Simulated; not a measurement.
Structures of equal composition on the (111) surface of silicon (Si plane on top): 2x2 Si adatom at H3; 2x2 Si adatom at T1; 2x2 Si adatom at T4. The slabs share one bottom face, and each structure is named by its start. These are constructed structures in small cells; real faces may alloy, dewet or reconstruct in larger ones, and not all known structures of the face are among them. Slabs of about 13 Å, Fermi-Dirac smearing of 0.025 eV. Bottom of the slabs: H caps. Relaxed from the named starts with such symmetry as they have, on meshes of like density; energies extrapolated to zero smearing; all without spin polarisation, so magnetic states of the dangling bonds were not tried; no spin-orbit coupling, no U.

The numbers are results of PBE (plane waves to 420 eV, PAW), not measurements.

Q: Order them by energy per 1x1 cell (lowest first) at the level PBE.

A: 2x2 Si adatom at T4 (0.000 eV), 2x2 Si adatom at H3 (0.097 eV, no gap on the mesh), 2x2 Si adatom at T1 (0.654 eV, a narrow gap of 0.15 eV by band count)
